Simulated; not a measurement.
CdSe under load (space group P6_3mc), PBE with spin-orbit coupling, rigid bands. Condition of this run: hydrostatic pressure of 1.4 GPa (compression positive) (the target of the relaxation). Band gap 0.60 eV, N_c = 4.94e17 cm⁻³ and N_v = 2.00e19 cm⁻³ at 300 K, conductivity masses along y (a = (4.26, 0.00, 0.00) Å; b = (-2.13, 3.69, 0.00) Å; c = (0.00, 0.00, 6.96) Å) of 0.0807 mₑ (electrons) and 0.832 mₑ (holes). Take k_BT = 0.02585 eV.

Task: What thermal injection velocity √(2k_BT/πm) limits a ballistic channel along the direction named?

Result: 1.89e7 cm/s for electrons and 5.90e6 cm/s for holes, a ratio of √(m_h/m_e) = 3.21, for dilute carriers.

Task: What built-in voltage has an abrupt junction with N_A = 1e17 and N_D = 1e17 cm⁻³, all dopants ionised?

Result: V_bi = E_g/e − (k_BT/e) ln(N_c N_v/(N_A N_D)) = 0.60 − 0.02585 × 6.90 = 0.42 V, for the computed gap.

Task: Find the intrinsic carrier density and the intrinsic Fermi level.

Result: n_i = √(N_c N_v) exp(−E_g/2k_BT) = 3.14e18 × exp(−11.60) = 2.9e13 cm⁻³. The level lies (k_BT/2) ln(N_v/N_c) = 48 meV from mid-gap (positive towards the conduction band). Each 0.1 eV added to the gap lowers n_i by a factor of 6.9.

Rigid bands with the computed gap; masses take one relaxation time for all states. Geometry: cell and atoms relaxed with PBEsol.
